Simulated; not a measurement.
**By hand: reaction energy**

This concerns the reaction energy. Reaction: 1/3 CeO2 (fluorite) + 2/3 HfO2 (fluorite) → 1/3 CeHf2O6 (P-3m1). The sign is products less reactants.

CeHf2O6 (P-3m1), 18 atoms in the cell; this is a structure built by hand that this text hasn't matched to a measured one; spin state with PBE: no moments. Conventional cell: a = b = 3.7017 Å, c = 18.0262 Å, α = β = 90.00°, γ = 120.00°.

CeO2 (fluorite, Fm-3m), 3 atoms in the cell; spin state with PBE: no moments. Conventional cell: a = b = c = 5.4644 Å, α = β = γ = 90.00°.

HfO2 (fluorite, Fm-3m), 3 atoms in the cell; this is the cubic high-temperature phase, held here by symmetry. The stable phase at room temperature is monoclinic, so the reaction energy isn't one against the stable oxides. Conventional cell: a = b = c = 5.0975 Å, α = β = γ = 90.00°.

Setting: static, neutral cells (PAW) whose structures rest at the PBE level. The program runs with its default PAW set. Other levels take these structures. The lattices are those relaxed with PBE, so at other levels the solids can be strained, which adds to the spread. Larger cells are relaxed on a coarser mesh till forces fall under 0.03 eV/Å, which some starts already meet. A dispersion term (D3(BJ), or D4 for r2SCAN) was computed beside these levels and is taken off wherever the name lacks it. The runs are scalar-relativistic, without spin-orbit coupling. Runs with 4f elements can settle in higher electronic states, so these values are less sure.

Total energies of the cells in eV, at zero smearing width. They compare only within one column; the weights balance every element.

```tsv
cell	atoms	weight	PBE	PBE+D3(BJ)
CeHf2O6 (P-3m1)	18	+1	-82876.81220	-82881.08860
CeO2 (fluorite)	3	−2	-7715.82613	-7716.55301
HfO2 (fluorite)	3	−4	-16861.41016	-16862.11680
```

PBE: (-82876.81220) − 2 × (-7715.82613) − 4 × (-16861.41016) = 0.481 eV; dividing by 6 gives 0.08 eV.

PBE+D3(BJ): (-82881.08860) − 2 × (-7716.55301) − 4 × (-16862.11680) = 0.485 eV; dividing by 6 gives 0.08 eV.

What follows from the PBE value: Per mole of the reaction as written, 0.080 eV × 96.485 = 7.7 kJ.
